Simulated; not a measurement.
Take CaSe in the rock salt structure (space group Fm-3m, No. 225; a = 5.9579 Å) as the base. Axes: x, y, z lie along the cube axes.

Structures relaxed with PBE (PAW; 420 eV plane waves; without spin-orbit coupling).

Base:

Simulated powder pattern, Cu Kα1, λ = 1.54056 Å (kinematic, ideal powder, no thermal factors, no anomalous dispersion; the 10 strongest lines at most, above 2 %, up to 2θ = 90°):

```tsv
2θ (°)	I/Imax (%)	hkl
25.88	18	(111)
29.97	100	(200)
42.90	72	(220)
50.78	9.1	(311)
53.21	25	(222)
62.28	11	(400)
68.60	4.1	(331)
70.65	31	(420)
78.60	23	(422)
84.41	3.3	(511)
```

After one change:

Simulated powder pattern, Cu Kα1, λ = 1.54056 Å (kinematic, ideal powder, no thermal factors, no anomalous dispersion; the 10 strongest lines at most, above 2 %, up to 2θ = 90°):

| 2θ (°) | I/Imax (%) |
|---|---|
| 25.47 | 25 |
| 29.08 | 100 |
| 30.30 | 45 |
| 41.59 | 36 |
| 42.50 | 68 |
| 52.32 | 36 |
| 68.30 | 16 |
| 68.95 | 15 |
| 70.89 | 14 |
| 76.52 | 22 |

Which change produced these results?
A) biaxial strain +1.00 %, plane normal [001], relaxed out of plane
B) biaxial strain −3.00 %, plane normal [001], relaxed out of plane
C) biaxial strain +0.50 %, plane normal [001], relaxed out of plane
D) biaxial strain +3.00 %, plane normal [001], relaxed out of plane

D, biaxial strain +3.00 %, plane normal [001], relaxed out of plane. Its volume per atom is 27.75 Å³ against 26.44 Å³, and its space group is I4/mmm (No. 139).

Stability against distortions was not tested.
